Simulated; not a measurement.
Results of PBEsol-D3(BJ) (PAW) for spinel GeNi2O4.

Numerical settings: plane-wave cutoff 520 eV, 12×12×12 k mesh, Fermi–Dirac smearing 0.05 eV, spin-polarised with ferromagnetic order, scalar-relativistic PAW data made under PBE.

Cell (relaxed at this level):

```
Ni2GeO4
1.0
    0.00000     4.08406     4.08406
    4.08406     0.00000     4.08406
    4.08406     4.08406     0.00000
Ge Ni O
2 4 8
Cartesian
  0.00000   0.00000   0.00000
  2.04203   2.04203   2.04203
  3.06304   5.10507   3.06304
  5.10507   3.06304   3.06304
  3.06304   3.06304   5.10507
  5.10507   5.10507   5.10507
  5.09201   3.07611   5.09201
  7.13404   5.11814   5.11814
  5.09201   5.09201   3.07611
  5.11814   7.13404   5.11814
  3.07611   3.07611   3.07611
  7.13404   7.13404   7.13404
  3.07611   5.09201   5.09201
  5.11814   5.11814   7.13404
```

### Question
Predict the bulk modulus, band gap, direct gap at Γ and pressure derivative B′ of the bulk modulus.

### Answer

- bulk modulus = 219 GPa
- band gap = 0.62 eV (on the SCF k mesh)
- direct gap at Γ = 1.14 eV
- pressure derivative B′ of the bulk modulus = 4.0

Note: the magnetic order was assumed to be ferromagnetic (all Ni moments parallel, 8 μB per cell), not searched for or taken from measurement; the relaxation could not lower the start's symmetry, so the cell can be a saddle point above a distorted one.

Spin–orbit coupling is not included.

Computed values are for the static lattice.

It cost roughly 60 core-minutes of CPU time.

The program is a code for electronic structure.
